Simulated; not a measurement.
The structure below was relaxed with r2SCAN, scalar-relativistic without spin-orbit coupling, earlier PAW set.

```
AlB
1.0
    0.00000     2.48942     2.48942
    2.48942     0.00000     2.48942
    2.48942     2.48942     0.00000
Al B
1 1
Direct
  0.75000   0.75000   0.75000
  0.00000   0.00000   0.00000
```

Question: Find the space group and the Wyckoff positions.

Answer: Space group F-43m (No. 216); a = b = c = 4.9788 Å, α = β = γ = 90.00°

| atom | site | symmetry | x | y | z |
|---|---|---|---|---|---|
| Al | 4c | -43m | 0.2500 | 0.2500 | 0.2500 |
| B | 4a | -43m | 0.0000 | 0.0000 | 0.0000 |

Question: Describe the coordination.

Answer: The crystal has 8 atoms in its conventional cell. Conventional cell: a = b = c = 4.979 Å, α = β = γ = 90.00°. Al is surrounded by 4 B at 2.156 Å (tetrahedral). B has 4 Al at 2.156 Å (tetrahedral). (Neighbours: up to the widest gap in distance over summed covalent radii, below 1.35, at either atom; cation-cation and far metal-metal contacts left out.)

Whether these cells are dynamically stable was not tested. The final runs are not spin-polarised. The cell was made from BP by this change: P → Al; the result is a hypothetical phase, not in the database extracts checked.
